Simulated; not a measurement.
Strongest site found for several adsorbates on hcp Co, ferromagnetic (0001).

Calculation: PBE (plane waves to 420 eV, PAW).

Counted are starts at which the adsorbate stayed whole and on top. Thin slabs; no dispersion, zero-point or thermal terms; negative values mean binding more strongly than in the reference. Au and Co are set against their bulk metals, so their positive values don't mean that the atoms are unbound. At 11 Å² the adsorbates stand in close rows, 2.5 Å apart, and the energies include their repulsion, which is strong for large ones such as Cl.

```
adsorbate, area an adsorbate                         reference  bonded to  E_ads (eV)  shortest bond to the host (Å)
----------------------------  --------------------------------  ---------  ----------  -----------------------------
Au, 22 Å²                                    an atom of fcc Au       3 Co        0.07                              ?
Cl, 11 Å²                                             ½ Cl2(g)       3 Co           ?                              ?
Co, 22 Å²                     an atom of hcp Co, ferromagnetic       3 Co        1.17                           2.25
O, 11 Å²                                               ½ O2(g)       3 Co       -2.21                           1.81
F, 11 Å²                                               ½ F2(g)       3 Co       -2.95                           2.00
H, 11 Å²                                               ½ H2(g)       3 Co           ?                           1.70
```

Question: What belongs in the gaps?

Answer: 
- Au, 22 Å², shortest bond to the host (Å): 2.56
- Cl, 11 Å², E_ads (eV): -0.93
- Cl, 11 Å², shortest bond to the host (Å): 2.34
- H, 11 Å², E_ads (eV): -0.52
